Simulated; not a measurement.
## hcp Zr (1 1 0) on silicon (1 1 0) (film strained to the substrate, started from cuts of the bulks and a machine-learned relaxation; slabs Si64 and Zr36)

A periodic stack without vacuum, hcp Zr (1 1 0) on silicon (1 1 0) (film strained to the substrate, started from cuts of the bulks and a machine-learned relaxation; slabs Si64 and Zr36): substrate slab Si64, film Zr36, surface cells [[0, 4], [-1, 0]] and [[3, 0], [0, 1]], film strained by -2.3 and -0.2 %, outermost planes Si/Si and Zr/Zr as cut, which need not be the usual terminations.

The start was prepared with a machine-learned potential, and the result is one local minimum, with the in-plane cell held and forces under 0.04 eV/Å; the film can end far from its bulk form.

Calculation: PBE (plane waves to 420 eV, PAW). No spin–orbit coupling; the runs are not spin-polarised; PBE gaps are too small against experiment. Its k-point mesh 2×5×1, Fermi–Dirac width 0.05 eV.

The interface area comes out as 84.6 Å² and the period is 24.39 Å. The heights between the outermost atoms of the two slabs at the two interfaces come out as -2.44 and -1.41 Å (negative: the slabs interpenetrate, so Si and Zr have mixed at both interfaces) and the number of Si–Zr contacts across the interfaces within 1.22 times the sum of covalent radii is 103, mean 2.88 Å.

```yaml
crystal:
  lattice:
    - [15.46932, 0.00115, 0.26300]
    - [-0.00008, 5.47004, -0.01453]
    - [1.36930, 0.37635, 24.41955]
  atoms:
    - { symbol: Si, position: [0.32368, 0.48896, 0.10378] }
    - { symbol: Si, position: [0.57046, 0.47771, 0.10327] }
    - { symbol: Si, position: [0.81477, 0.48628, 0.10865] }
    - { symbol: Si, position: [0.08233, 0.48483, 0.09546] }
    - { symbol: Si, position: [0.44554, 0.21903, 0.10382] }
    - { symbol: Si, position: [0.69120, 0.20670, 0.10149] }
    - { symbol: Si, position: [0.94850, 0.24878, 0.09744] }
    - { symbol: Si, position: [0.20413, 0.21772, 0.10739] }
    - { symbol: Si, position: [0.47269, 0.91122, 0.03314] }
    - { symbol: Si, position: [0.62202, 0.38489, 0.01169] }
    - { symbol: Si, position: [0.97175, 0.02827, 0.01519] }
    - { symbol: Si, position: [0.27674, 0.87375, 0.06259] }
    - { symbol: Si, position: [0.53940, 0.67550, 0.95045] }
    - { symbol: Si, position: [0.83536, 0.78503, 0.03499] }
    - { symbol: Si, position: [0.17387, 0.62177, 0.01328] }
    - { symbol: Si, position: [0.35550, 0.13386, 0.98944] }
    - { symbol: Si, position: [0.05619, 0.47391, 0.25990] }
    - { symbol: Si, position: [0.30567, 0.46767, 0.26480] }
    - { symbol: Si, position: [0.55562, 0.47398, 0.26121] }
    - { symbol: Si, position: [0.80771, 0.46626, 0.26136] }
    - { symbol: Si, position: [0.17993, 0.22098, 0.26508] }
    - { symbol: Si, position: [0.43079, 0.22224, 0.26468] }
    - { symbol: Si, position: [0.68081, 0.22430, 0.26158] }
    - { symbol: Si, position: [0.93309, 0.21821, 0.25975] }
    - { symbol: Si, position: [0.19152, 0.97102, 0.18718] }
    - { symbol: Si, position: [0.43799, 0.98311, 0.18545] }
    - { symbol: Si, position: [0.68977, 0.97303, 0.18305] }
    - { symbol: Si, position: [0.94340, 0.98142, 0.17802] }
    - { symbol: Si, position: [0.31660, 0.72183, 0.18602] }
    - { symbol: Si, position: [0.56299, 0.73209, 0.18203] }
    - { symbol: Si, position: [0.81603, 0.73456, 0.18516] }
    - { symbol: Si, position: [0.06807, 0.72496, 0.17841] }
    - { symbol: Si, position: [0.79032, 0.46380, 0.41672] }
    - { symbol: Si, position: [0.03235, 0.45712, 0.42106] }
    - { symbol: Si, position: [0.28452, 0.45493, 0.42231] }
    - { symbol: Si, position: [0.54309, 0.46712, 0.41858] }
    - { symbol: Si, position: [0.91065, 0.19931, 0.42138] }
    - { symbol: Si, position: [0.15625, 0.20608, 0.42456] }
    - { symbol: Si, position: [0.41637, 0.22502, 0.41922] }
    - { symbol: Si, position: [0.66622, 0.21146, 0.42178] }
    - { symbol: Si, position: [0.92270, 0.96549, 0.33992] }
    - { symbol: Si, position: [0.16994, 0.96548, 0.34430] }
    - { symbol: Si, position: [0.42173, 0.96407, 0.34272] }
    - { symbol: Si, position: [0.67385, 0.97107, 0.34131] }
    - { symbol: Si, position: [0.04615, 0.71231, 0.34115] }
    - { symbol: Si, position: [0.29539, 0.71550, 0.34344] }
    - { symbol: Si, position: [0.54881, 0.72241, 0.34015] }
    - { symbol: Si, position: [0.79836, 0.71893, 0.33863] }
    - { symbol: Si, position: [0.56592, 0.33584, 0.56301] }
    - { symbol: Si, position: [0.73574, 0.39248, 0.55850] }
    - { symbol: Si, position: [0.93987, 0.88810, 0.62798] }
    - { symbol: Si, position: [0.26649, 0.49093, 0.57496] }
    - { symbol: Si, position: [0.59945, 0.89021, 0.62914] }
    - { symbol: Si, position: [0.80010, 0.64093, 0.69157] }
    - { symbol: Si, position: [0.06710, 0.12829, 0.57726] }
    - { symbol: Si, position: [0.39577, 0.23178, 0.57268] }
    - { symbol: Si, position: [0.64762, 0.01880, 0.51064] }
    - { symbol: Si, position: [0.91113, 0.99348, 0.50934] }
    - { symbol: Si, position: [0.14172, 0.92944, 0.50180] }
    - { symbol: Si, position: [0.41234, 0.95949, 0.49526] }
    - { symbol: Si, position: [0.78710, 0.70080, 0.49603] }
    - { symbol: Si, position: [0.01443, 0.66602, 0.50568] }
    - { symbol: Si, position: [0.28178, 0.73236, 0.49627] }
    - { symbol: Si, position: [0.54408, 0.70049, 0.49908] }
    - { symbol: Zr, position: [0.23865, 0.99422, 0.60300] }
    - { symbol: Zr, position: [0.65554, 0.40934, 0.65728] }
    - { symbol: Zr, position: [0.90746, 0.39424, 0.59166] }
    - { symbol: Zr, position: [0.09467, 0.60730, 0.60829] }
    - { symbol: Zr, position: [0.43848, 0.70522, 0.59644] }
    - { symbol: Zr, position: [0.77048, 0.91189, 0.59217] }
    - { symbol: Zr, position: [0.29947, 0.49213, 0.68035] }
    - { symbol: Zr, position: [0.65606, 0.91606, 0.73331] }
    - { symbol: Zr, position: [0.96827, 0.60582, 0.72071] }
    - { symbol: Zr, position: [0.07543, 0.12301, 0.68492] }
    - { symbol: Zr, position: [0.46996, 0.17614, 0.66638] }
    - { symbol: Zr, position: [0.84522, 0.14258, 0.71108] }
    - { symbol: Zr, position: [0.31049, 0.98809, 0.73237] }
    - { symbol: Zr, position: [0.67553, 0.39566, 0.78337] }
    - { symbol: Zr, position: [0.98677, 0.08584, 0.79200] }
    - { symbol: Zr, position: [0.14492, 0.66483, 0.74483] }
    - { symbol: Zr, position: [0.48592, 0.66241, 0.72383] }
    - { symbol: Zr, position: [0.82061, 0.74299, 0.80307] }
    - { symbol: Zr, position: [0.31482, 0.54250, 0.80449] }
    - { symbol: Zr, position: [0.66167, 0.93174, 0.86843] }
    - { symbol: Zr, position: [0.01081, 0.59540, 0.85159] }
    - { symbol: Zr, position: [0.16871, 0.15545, 0.81475] }
    - { symbol: Zr, position: [0.48195, 0.16463, 0.79300] }
    - { symbol: Zr, position: [0.85411, 0.28359, 0.86966] }
    - { symbol: Zr, position: [0.32291, 0.06891, 0.88163] }
    - { symbol: Zr, position: [0.68643, 0.43631, 0.90970] }
    - { symbol: Zr, position: [0.03183, 0.09472, 0.91091] }
    - { symbol: Zr, position: [0.17754, 0.62367, 0.90272] }
    - { symbol: Zr, position: [0.48098, 0.66280, 0.85288] }
    - { symbol: Zr, position: [0.84495, 0.79969, 0.92652] }
    - { symbol: Zr, position: [0.35293, 0.62747, 0.97249] }
    - { symbol: Zr, position: [0.66229, 0.89378, 0.00840] }
    - { symbol: Zr, position: [0.00644, 0.55539, 0.98662] }
    - { symbol: Zr, position: [0.18089, 0.11737, 0.98803] }
    - { symbol: Zr, position: [0.50428, 0.16904, 0.93044] }
    - { symbol: Zr, position: [0.81439, 0.29739, 0.00821] }
```
